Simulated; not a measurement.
Response to strain in ZnCu2GeS4

Consider ZnCu2GeS4 (space group I-4, No. 82; a = 5.3598 Å, c = 10.6502 Å). Axes: x, y, z lie along a, b, c of the conventional cell.

Strains are applied to the cell and any free atomic positions relax; under biaxial strain the out-of-plane vector relaxes too.

Levels (PAW): PBE (420 eV, without spin-orbit coupling); PBEsol (420 eV, no spin-orbit coupling).

The base cell above is that of PBE; each level relaxes its own structures.

| case | band gap, PBE | band gap, PBEsol |
|---|---|---|
| biaxial strain −2.12 %, plane normal [001], relaxed out of plane | 0.56 eV | 0.68 eV |
| isotropic strain +1.43 % | 0.31 eV | 0.43 eV |
| isotropic strain +5.57 % | zero | zero |
| uniaxial strain ε_yy = +0.81 % | 0.44 eV | 0.57 eV |
| strain tensor (xx, yy, zz, yz, xz, xy) = (+0.55, +0.22, −0.90, −0.16, −0.03, +0.35) % | 0.47 eV | 0.60 eV |
| tensor shear ε_yz = +0.49 % | 0.47 eV | 0.60 eV |
| strain tensor (xx, yy, zz, yz, xz, xy) = (+0.50, −0.62, −0.69, −2.09, +1.06, −0.50) % | 0.45 eV | 0.57 eV |

The two levels differ by at most about 0.13 eV. Near ties aside, they put the cases in the same order.

Whether these cells are dynamically stable was not tested. All final runs are without spin polarisation. Gaps under 0.05 eV, about the width of the smearing, are given as zero. A zero or small gap of ZnCu2GeS4 under isotropic strain +5.57 % can be the functional's error rather than a property of the material.
